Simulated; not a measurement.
An input for PtTe2 alone, frozen as in the stack (PtTe2 octahedral (1T)):

Input:
```yaml
crystal:
  lattice:
    - [3.973479149, 0.0, 0.0]
    - [-1.986739575, 3.441133885, 0.0]
    - [0.0, 0.0, 26.66]
  atoms:
    - { symbol: Te, position: [0.666666667, 0.333333333, 0.348667034] }
    - { symbol: Pt, position: [0.0, 0.0, 0.402461719] }
    - { symbol: Te, position: [0.333333333, 0.666666667, 0.454036191] }
  symmetry: { detect: true }
basis:
  ecutwfc: 420
  ecutrho_ratio: 4
  xc_grid: 2
kpoints:
  mp_grid: { grid: [12, 12, 1] }
hamiltonian:
  xc: pbe
  dispersion: d3bj
  pseudopotentials: { kind: paw }
scf:
  n_extra_bands: 15
  occupations: { method: fermi_dirac, width: 0.05 }
output:
  forces: true
  eigenvalues: true
efield:
  axis: 3
  dipole_correction: true
```

Method: PBE+D3(BJ) (plane waves to 420 eV, PAW). No spin–orbit coupling. Its k-point mesh 12×12×1, Fermi–Dirac width 0.05 eV. A dipole correction is on.

Q: Write the closing report of this run, without the band table and long remarks, to eight decimals at most.

A: 
```
SCF converged after 8 iterations
Free energy (F): -26485.038006 eV
Harris-Foulkes:  -26485.038006 eV  (|F-HF|=3.62e-8)
Internal energy: -26485.037925 eV  (E = F + TS)
E sigma→0 (E₀):  -26485.037966 eV
Entropy (-TS):   -0.000081 eV (-0.027 meV/atom)
Fermi energy:    -0.723220 eV
Dipole field:    D = -0.000732 V/Å  (p = -0.001475 e·Å, saw-weighted, corrected)
Work function:   Φ+ = 4.3663 eV   Φ− = 4.3468 eV
Levels:          The Fermi level and band energies are counted from a zero that moves with the ramp; work functions are not
--- Per-component energies (eV) ---
  E_band       = -1412.793322
  E_kinetic    = 999.643967
  E_local      = -56325.824856  (includes V_loc(G=0)·N_el)
  E_nonlocal   = -421.728722
  E_hartree    = 27948.103134
  E_xc         = -510.684789
  E_vxc        = -511.492585  (∫ρ·V_xc dr)
  E_paw        = -18779.258567  (= ΣΔE_a)
  E_vpaw       = -1049.601231  (= ΣTr[D̂ρ^β])
  E_aug_tail   = -0.000159  (compensation charges beyond the density's cutoff)
  E_efield     = 0.000001  (sawtooth field / dipole correction)
  E_vefield    = 0.000391  (∫n·V_field dr)
  E_ewald      = 20605.749721
  E_disp       = -1.037654  (pairwise vdW)
  E_smearing   = -0.000081  (= −TS)
  E_closure    = 0.000000  (closes the sum)
  Σ components = -26485.038006   (vs F -26485.038006, Δ=0.00e0)
--- Forces (eV/Å), atoms counted from 1 ---
  atom   1  Te    0.00000000     0.00000000     0.14752820
  atom   2  Pt     0.00000000    0.00000000    -0.38635339
  atom   3  Te    0.00000000     0.00000000     0.23882529
  max |Σ_I F_I| component: 1.02e-7 eV/Å
```

Cost: roughly 28 core-seconds.
